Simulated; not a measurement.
```yaml
crystal:
  lattice:
    - [3.96673, 0.00000, 0.00000]
    - [-1.98336, 3.43529, 0.00000]
    - [0.00000, 0.00000, 4.98891]
  atoms:
    - { symbol: Te, position: [0.66667, 0.33333, 0.72411] }
    - { symbol: Te, position: [0.33333, 0.66667, 0.27589] }
    - { symbol: Pt, position: [0.00000, 0.00000, 0.00000] }
```

No spin polarisation.

Method: PBE-D3(BJ), without spin-orbit coupling. Settings: 16×16×12 k-points, 0.1 eV Fermi–Dirac smearing.

Q: Predict the pressure and band gap.

A: Pressure (mean of the normal stresses, compression positive): 6.0 GPa
Band gap: zero

The cells carry an imposed strain or load. Whether these cells are dynamically stable was not tested. The final runs are not spin-polarised. The cell was made from PtTe2 (space group P-3m1, No. 164; layered) by this change: isotropic strain −2.12 %.
